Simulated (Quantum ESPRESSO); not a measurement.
A self-consistent single point of LaHO2 (P2_1/m, 8 atoms in the cell) with Quantum ESPRESSO

Level of theory: PBEsol, GBRV 1.5 ultrasoft (PBESOL) pseudopotentials (plane waves; Quantum ESPRESSO).

Input:

```fortran
&control
  calculation = 'scf'
  prefix = 'run'
  outdir = './out'
  pseudo_dir = './'
  verbosity = 'high'
  tprnfor = .true.
  tstress = .true.
/
&system
  ibrav = -12
  celldm(1) = 8.3929351236
  celldm(2) = 0.885989620273
  celldm(3) = 1.444173416004
  celldm(5) = -0.300575939165
  nat = 8
  ntyp = 3
  ecutwfc = 40
  ecutrho = 200
  occupations = 'fixed'
  nbnd = 26
/
&electrons
  conv_thr = 1.0d-10
  mixing_beta = 0.3
/
ATOMIC_SPECIES
La   138.9055  la_pbesol_v1.uspp.F.UPF
H      1.0080  h_pbesol_v1.4.uspp.F.UPF
O     15.9990  o_pbesol_v1.2.uspp.F.UPF
ATOMIC_POSITIONS crystal
La    0.3309000000    0.7500000000    0.6932100000
La    0.6691000000    0.2500000000    0.3067900000
H     0.0185200000    0.2500000000    0.9272000000
H     0.9814800000    0.7500000000    0.0728000000
O     0.2401200000    0.2500000000    0.4620000000
O     0.7598800000    0.7500000000    0.5380000000
O     0.2407000000    0.2500000000    0.9393500000
O     0.7593000000    0.7500000000    0.0606500000
K_POINTS automatic
6 7 5  0 0 0
```

Log, with long lists cut:

```
     G-vector sticks info
     --------------------
     sticks:   dense  smooth     PW     G-vecs:    dense   smooth      PW
     Sum         993     785    235                34457    24643    3919

     bravais-lattice index     =          -12
     lattice parameter (alat)  =       8.3929  a.u.
     unit-cell volume          =     721.4857 (a.u.)^3
     number of atoms/cell      =            8
     number of atomic types    =            3
     number of electrons       =        48.00
     number of Kohn-Sham states=           26
     kinetic-energy cutoff     =      40.0000  Ry
     charge density cutoff     =     200.0000  Ry
     scf convergence threshold =      1.0E-10
     mixing beta               =       0.3000
     number of iterations used =            8  plain     mixing
     Exchange-correlation= SLA  PW   PSX  PSC
                           (   1   4  10   8   0   0   0)

     crystal axes: (cart. coord. in units of alat)
               a(1) = (   1.000000   0.000000   0.000000 )
               a(2) = (   0.000000   0.885990   0.000000 )
               a(3) = (  -0.434084   0.000000   1.377392 )

     reciprocal axes: (cart. coord. in units 2 pi/alat)
               b(1) = (  1.000000 -0.000000  0.315149 )
               b(2) = (  0.000000  1.128681 -0.000000 )
               b(3) = (  0.000000  0.000000  0.726010 )

     ./la_pbesol_v1.uspp.F.UPF
     Pseudo is Ultrasoft + core correction, Zval = 11.0
     Using radial grid of  995 points,  8 beta functions with:
     Q(r) pseudized with  8 coefficients,  rinner =    1.700   1.700   1.700
                                                       1.700   1.700   1.700
                                                       1.700

     ./h_pbesol_v1.4.uspp.F.UPF
     Pseudo is Ultrasoft, Zval =  1.0
     Using radial grid of  615 points,  2 beta functions with:
     Q(r) pseudized with  8 coefficients,  rinner =    0.700

   [... lines left out ...]
         1        La     tau(   1) = (  0.3309000  0.7500000  0.6932100  )
         2        La     tau(   2) = (  0.6691000  0.2500000  0.3067900  )
         3        H      tau(   3) = (  0.0185200  0.2500000  0.9272000  )
         4        H      tau(   4) = (  0.9814800  0.7500000  0.0728000  )
         5        O      tau(   5) = (  0.2401200  0.2500000  0.4620000  )
         6        O      tau(   6) = (  0.7598800  0.7500000  0.5380000  )
         7        O      tau(   7) = (  0.2407000  0.2500000  0.9393500  )
         8        O      tau(   8) = (  0.7593000  0.7500000  0.0606500  )

     number of k points=    64
                       cart. coord. in units 2pi/alat
        k(    1) = (   0.0000000   0.0000000   0.0000000), wk =   0.0095238
        k(    2) = (   0.0000000   0.0000000   0.1452020), wk =   0.0190476
        k(    3) = (   0.0000000   0.0000000   0.2904039), wk =   0.0190476
   [... 61 lines left out ...]

     Dense  grid:    34457 G-vectors     FFT dimensions: (  40,  36,  60)

     Smooth grid:    24643 G-vectors     FFT dimensions: (  36,  30,  50)

     Initial potential from superposition of free atoms

     starting charge      47.9412, renormalised to      48.0000

     negative rho (up, down):  1.528E-01 0.000E+00
     Self-consistent Calculation

     iteration #  1     ecut=    40.00 Ry     beta= 0.30
     Davidson diagonalization with overlap

---- Real-time Memory Report at c_bands before calling an iterative solver
           356 MiB given to the printing process from OS
           124 MiB allocation reported by mallinfo(arena+hblkhd)
------------------
     ethr =  1.00E-02,  avg # of iterations =  2.0

     negative rho (up, down):  1.521E-01 0.000E+00

     total energy              =    -336.14893745 Ry
     estimated scf accuracy    <       2.21420669 Ry

     iteration #  2     ecut=    40.00 Ry     beta= 0.30
     Davidson diagonalization with overlap

---- Real-time Memory Report at c_bands before calling an iterative solver
           448 MiB given to the printing process from OS
           140 MiB allocation reported by mallinfo(arena+hblkhd)
------------------
     ethr =  4.61E-03,  avg # of iterations =  2.0

     negative rho (up, down):  1.466E-01 0.000E+00

     total energy              =    -336.50273847 Ry
   [... lines left out ...]
     estimated scf accuracy    <       0.11353004 Ry

   [... 14 blocks of this kind left out ...]

     iteration # 18     ecut=    40.00 Ry     beta= 0.30
     Davidson diagonalization with overlap

---- Real-time Memory Report at c_bands before calling an iterative solver
           454 MiB given to the printing process from OS
           146 MiB allocation reported by mallinfo(arena+hblkhd)
------------------
     ethr =  2.25E-13,  avg # of iterations =  6.1

     negative rho (up, down):  1.158E-01 0.000E+00

     total energy              =    -336.54089184 Ry
     estimated scf accuracy    <          4.4E-10 Ry

     iteration # 19     ecut=    40.00 Ry     beta= 0.30
     Davidson diagonalization with overlap

---- Real-time Memory Report at c_bands before calling an iterative solver
           454 MiB given to the printing process from OS
           146 MiB allocation reported by mallinfo(arena+hblkhd)
------------------
     ethr =  2.25E-13,  avg # of iterations =  4.0

     negative rho (up, down):  1.158E-01 0.000E+00
     End of self-consistent calculation

          k = 0.0000 0.0000 0.0000 (  3101 PWs)   bands (ev):

   -22.3868 -22.1665 -10.9400 -10.2483  -8.9737  -8.0588  -6.4017  -6.1066
    -5.7119  -5.6881  -5.6501  -4.5670   1.7328   2.8025   4.5868   4.6645
     4.8649   5.7839   6.0240   6.2605   6.4190   6.4921   6.7975   7.0793
    11.1024  11.8304

     occupation numbers
     1.0000   1.0000   1.0000   1.0000   1.0000   1.0000   1.0000   1.0000
     1.0000   1.0000   1.0000   1.0000   1.0000   1.0000   1.0000   1.0000
     1.0000   1.0000   1.0000   1.0000   1.0000   1.0000   1.0000   1.0000
     0.0000   0.0000

          k = 0.0000 0.0000 0.1452 (  3098 PWs)   bands (ev):

   -22.3777 -22.1763 -10.9231 -10.2501  -9.0113  -8.0548  -6.3583  -6.0883
    -5.7547  -5.6715  -5.6343  -4.6035   1.7519   2.7816   4.5898   4.7326
     5.0578   5.7055   5.8186   6.0942   6.3977   6.4695   6.8112   7.1734
    11.3381  11.9543

     occupation numbers
     1.0000   1.0000   1.0000   1.0000   1.0000   1.0000   1.0000   1.0000
     1.0000   1.0000   1.0000   1.0000   1.0000   1.0000   1.0000   1.0000
     1.0000   1.0000   1.0000   1.0000   1.0000   1.0000   1.0000   1.0000
     0.0000   0.0000

   [... 62 blocks of this kind left out ...]

     highest occupied, lowest unoccupied level (ev):     7.2764   11.1024

!    total energy              =    -336.54089184 Ry
     estimated scf accuracy    <          8.3E-11 Ry

     The total energy is the sum of the following terms:
     one-electron contribution =     -57.97596468 Ry
     hartree contribution      =      57.07953968 Ry
     xc contribution           =    -128.29982991 Ry
     ewald contribution        =    -207.34463693 Ry

     convergence has been achieved in  19 iterations

     negative rho (up, down):  1.158E-01 0.000E+00

     Forces acting on atoms (cartesian axes, Ry/au):

     atom    1 type  1   force =    -0.00015493    0.00000000   -0.00273319
     atom    2 type  1   force =     0.00015493    0.00000000    0.00273319
     atom    3 type  2   force =    -0.03776704    0.00000000   -0.00193706
     atom    4 type  2   force =     0.03776704    0.00000000    0.00193706
     atom    5 type  3   force =     0.00002799   -0.00000000    0.00205516
     atom    6 type  3   force =    -0.00002799   -0.00000000   -0.00205516
     atom    7 type  3   force =     0.04213137    0.00000000    0.00285146
     atom    8 type  3   force =    -0.04213137   -0.00000000   -0.00285146

     Total force =     0.080312     Total SCF correction =     0.000010

     negative rho (up, down):  1.158E-01 0.000E+00
          total   stress  (Ry/bohr**3)                   (kbar)     P=      -11.82
   0.00005219   0.00000000   0.00001485            7.68        0.00        2.18
   0.00000000  -0.00015376   0.00000000            0.00      -22.62        0.00
   0.00001485   0.00000000  -0.00013948            2.18        0.00      -20.52

   JOB DONE.
```

The run converged in 19 iterations.

The starting cell comes from a database of computed structures (which also holds hypothetical and non-ambient phases and stackings), without a prior relaxation at this level. Forces in this geometry exceed 1 eV/Å.

Cost on one core of a shared machine: roughly 4 min.
